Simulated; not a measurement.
A periodic model of liquid or glassy (it is in mid-quench) Si$_{24}$O$_{47}$H$_{2}$: The frame is taken from the quench, at a set temperature of 1440 K (mean kinetic temperature of the ramp that ends there 1996 K), run with the CHGNet potential and a short-range wall. O atoms were pushed apart under 1.9 Å during the dynamics, to hinder bonds among them. The volume is set by the preparation, not predicted. It is a model cell: composition and starting density were chosen by hand, and all elements were melted together. Formal charges leave 4 electrons over. Levels lie close to the Fermi energy in this frame, and no moments were tried. The stretch lasted under a few ps.

```xyz
73
Lattice="10.1871 0.0000 0.0000 0.0000 10.1871 0.0000 0.0000 0.0000 10.1871" Properties=species:S:1:pos:R:3 pbc="T T T"
Si     8.0158     3.6674     7.3723
Si     5.8247     2.7179     9.3983
Si     4.5217     7.3125     6.7372
Si     4.4134     1.8913     5.1489
Si     0.8797     3.5394     7.8207
Si     3.2565     3.4830     9.8022
Si     1.4243     8.8537     9.0297
Si     1.7561     4.8599     2.0556
Si     5.1501     5.0476     5.1988
Si     8.9712     9.6999     0.4868
Si     7.1314     7.5573    10.1122
Si     6.6738     0.1960     3.5586
Si     5.0614     8.3696     1.6865
Si     0.7592     6.4725     7.2409
Si     9.9808     1.7417     5.7323
Si     9.7941     3.3371     3.2194
Si     7.7152     2.0051     1.4176
Si    10.0814     7.2546     1.4156
Si     8.1736     6.5764     7.7009
Si     5.6798     0.1646     7.3769
Si     3.5129     6.7307     3.9521
Si     3.6773     0.4452     9.8391
Si     0.1339     6.0026     4.1746
Si     8.2446     9.7069     6.3570
O      9.5138     4.6453     4.1328
O      9.6105     0.3045     6.0946
O      5.2293     0.8647     8.9078
O      1.7281     5.7123     3.5357
O     10.1380     9.0189     1.7128
O      4.5504     3.5765     5.6165
O      0.7475     5.8537     1.3614
O      8.5847     6.7801     0.4497
O      5.4141     1.2818     3.9752
O      8.4214     8.1056     6.9050
O      9.9824     1.9743     3.9717
O      4.4506     9.4719     0.4762
O      1.8438     3.1541     9.1486
O      1.1156     3.4725     2.4999
O      4.9358     8.9198     6.8976
O      7.5627     0.6947     2.2937
O      2.3592     0.0117     9.1112
O      1.6546     5.0764     7.2885
O      4.7577     3.8872     9.0087
O     10.1099     9.2123     9.1585
O      8.8304     1.2366     0.4957
O      8.5261     2.6033     6.1220
O      6.0700     9.1163     2.9185
O      3.9900     7.6404     2.8461
O      0.4289     6.7824     5.6918
O      7.3175     0.2319     7.6396
O      4.9049     1.1612     6.4234
O      2.9957     4.5031     0.9506
O      9.6478     6.2174     8.4514
O      7.7254     5.1338     6.9738
O      9.5589     3.9103     8.0421
O      8.4467     3.1790     2.1370
O      3.4235     7.2454     5.3480
O      5.8031     7.2790     0.9123
O      7.4652     9.8789     4.8755
O      0.9854     2.1455     6.8450
O      9.5644     6.9987     3.0997
O      5.6122     6.3399     6.0263
O      3.7332     1.9929     0.2157
O      4.2496     5.2958     3.8185
O      1.4355     7.8144     0.2306
O      7.3916     9.1919     0.2721
O      6.9543     6.8698     8.7533
O      7.0195     3.1213     8.5019
O      2.7979     1.4057     4.8329
O      6.3276     2.3251     0.5952
O      1.6164     7.8383     7.7411
H      2.1342     7.2137     0.3870
H      2.4229     1.2674     5.7399
```

All values below come from PBE, scalar-relativistic without spin-orbit coupling (plane waves to 420 eV, PAW). Sampling: the zone centre alone; Fermi-Dirac width 0.1 eV; no spin polarisation. One k-point is coarse where levels lie close to the Fermi energy, as here: forces can move by some tenths of an eV/Å on a denser mesh.

What static pressure (without the ions' kinetic part) does the frame have on this sampling and cutoff?

0.49 GPa

Give the DFT forces beside those of the CHGNet potential, and the mean absolute difference of the components.


```tsv
atom	Fx	Fy	Fz	Fx CHGNet	Fy CHGNet	Fz CHGNet
Si1	4.01	-3.22	-0.97	4.18	-3.20	-0.65
Si2	-2.65	-1.32	-2.39	-2.49	-1.09	-2.35
Si3	-2.88	0.24	3.11	-1.66	1.23	0.45
Si4	-1.08	1.94	-2.42	-1.37	1.06	-2.53
Si5	2.65	1.08	-0.33	2.25	1.23	-0.34
Si6	1.10	1.02	2.21	1.26	0.93	1.95
Si7	-0.31	-2.36	-0.26	-0.54	-2.20	0.14
Si8	1.73	-0.75	-1.43	1.18	-0.42	-1.44
Si9	2.31	-3.30	-1.90	-0.15	-2.35	-1.21
Si10	3.22	1.43	-0.28	3.23	1.21	-0.21
Si11	2.74	0.40	5.54	3.07	0.68	5.38
Si12	-1.22	2.17	1.45	-0.87	2.13	1.01
Si13	-1.46	4.15	4.39	-1.21	4.49	4.10
Si14	0.41	0.08	2.37	-0.32	-0.13	2.52
Si15	-1.59	4.70	-1.67	-1.44	4.49	-1.94
Si16	-0.80	-0.06	-2.73	-0.87	-0.01	-2.85
Si17	0.77	-1.36	-1.76	0.80	-1.57	-1.86
Si18	-3.17	0.95	1.11	-3.20	1.03	0.89
Si19	1.42	1.02	-0.57	2.05	1.09	-0.51
Si20	-0.76	-1.49	0.86	-0.45	-0.75	1.33
Si21	-1.71	-4.07	-1.98	-1.65	-4.32	-2.14
Si22	4.17	1.41	0.72	4.06	1.42	0.63
Si23	0.58	4.12	0.40	0.60	4.08	0.25
Si24	-1.93	-1.93	0.39	-1.96	-2.08	0.60
O25	-0.45	-1.29	0.76	-0.43	-1.41	0.73
O26	0.47	-3.89	0.83	0.42	-3.70	0.82
O27	-0.89	0.34	-0.77	-0.67	0.21	-0.95
O28	1.61	1.18	1.38	1.72	1.08	1.48
O29	-3.36	-0.25	-2.64	-3.38	-0.33	-2.81
O30	-0.60	-2.34	0.01	0.25	-1.28	-0.50
O31	-0.68	0.13	-1.85	-0.48	-0.03	-1.87
O32	0.64	2.08	1.74	0.76	2.20	1.90
O33	0.85	0.15	-0.53	0.79	0.29	-0.40
O34	-0.63	-0.37	-0.49	-0.69	-0.27	-0.49
O35	0.26	-2.09	4.32	0.34	-2.06	4.48
O36	-0.36	-1.58	2.46	-0.45	-1.52	2.52
O37	-1.42	0.35	-1.91	-1.33	0.34	-1.87
O38	-1.57	-0.74	-0.05	-1.43	-0.68	-0.07
O39	1.94	2.00	0.55	1.01	-0.02	0.45
O40	-1.01	-0.11	3.05	-1.22	-0.05	3.50
O41	-0.61	-0.68	-0.86	-0.48	-0.57	-0.65
O42	-1.35	-1.98	0.63	-1.01	-2.16	0.53
O43	-2.74	-0.55	1.29	-2.75	-0.55	1.27
O44	-4.65	2.39	1.92	-4.40	2.34	1.88
O45	1.45	-2.06	-2.02	1.55	-1.90	-2.39
O46	-0.18	0.69	0.87	-0.17	0.82	1.01
O47	-3.45	-4.02	-3.22	-3.82	-4.30	-3.25
O48	1.16	3.58	-5.30	1.12	3.37	-4.79
O49	-1.16	-1.34	-2.72	-0.99	-1.34	-2.50
O50	-0.07	-0.92	-2.41	-0.18	-0.87	-2.50
O51	0.80	-0.03	2.08	0.83	-0.25	2.01
O52	-0.33	0.06	0.05	-0.14	-0.11	0.16
O53	0.56	2.22	-3.56	0.70	2.42	-3.59
O54	-0.68	3.73	-0.89	-1.21	3.64	-1.25
O55	-1.29	-1.72	0.82	-1.10	-2.03	0.77
O56	2.10	2.48	2.10	2.25	2.69	2.33
O57	-0.95	2.34	3.90	-0.59	2.38	4.71
O58	1.98	-2.46	-2.32	1.85	-2.59	-2.09
O59	0.59	-0.13	1.70	0.62	0.01	1.75
O60	-0.18	1.43	-0.60	-0.12	1.56	-0.46
O61	1.13	-0.18	0.02	0.99	-0.26	0.24
O62	1.46	0.12	-0.52	1.18	-0.05	0.11
O63	-0.94	-0.34	0.42	-1.13	-0.44	0.72
O64	0.16	0.35	0.07	0.66	-0.02	0.29
O65	-0.31	1.41	-0.63	-0.34	1.39	-0.71
O66	1.11	-1.12	-1.15	1.12	-1.30	-1.12
O67	-0.86	-0.77	-3.00	-1.29	-0.76	-2.96
O68	2.08	-0.11	-1.81	2.06	-0.22	-1.74
O69	1.72	0.56	0.76	2.08	0.90	0.87
O70	1.60	-0.04	3.90	1.34	-0.12	3.70
O71	-0.22	-0.07	0.31	0.26	-0.21	0.13
H72	1.65	-1.43	-0.01	1.47	-1.29	-0.02
H73	0.10	0.15	-0.57	-0.05	0.08	-0.59
```
(forces in eV/Å)
Mean absolute difference 0.226 eV/Å against an r.m.s. DFT component of 1.90 eV/Å.
